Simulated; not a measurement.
A structure of Ge 3C slid on a glide plane off equilibrium:

```xyz
12
Lattice="4.0729 0.0000 0.0000 -2.0365 3.5273 0.0000 0.0000 0.9406 19.9532" Properties=species:S:1:pos:R:3 pbc="T T T"
Ge     0.0000     0.0000     0.1710
Ge     0.0000     0.0000     2.6212
Ge     0.0000     2.3515     3.4145
Ge     0.0000     2.3515     5.8878
Ge     0.0000     4.7030     6.6900
Ge     0.0000     4.7030     9.1617
Ge     0.0000     0.0000     9.9601
Ge     0.0000     0.0000    12.4319
Ge     0.0000     2.3515    13.2341
Ge     0.0000     2.3515    15.7073
Ge     0.0000     4.7030    16.5007
Ge     0.0000     4.7030    18.9508
```

All values below come from PBE (plane waves to 420 eV, PAW). No spin–orbit coupling. Its k-point mesh 12×12×2, Fermi–Dirac width 0.01 eV.

Task: What forces act on the atoms (eV/Å, in the order given)?

Result: 
```csv
atom,Fx,Fy,Fz
Ge1,0.000,-0.784,0.017
Ge2,0.000,-0.008,-0.017
Ge3,0.000,0.037,0.013
Ge4,0.000,0.007,0.004
Ge5,0.000,0.003,-0.001
Ge6,0.000,-0.001,-0.006
Ge7,0.000,0.001,0.006
Ge8,0.000,-0.003,0.001
Ge9,0.000,-0.007,-0.004
Ge10,0.000,-0.037,-0.013
Ge11,0.000,0.008,0.017
Ge12,0.000,0.784,-0.017
```
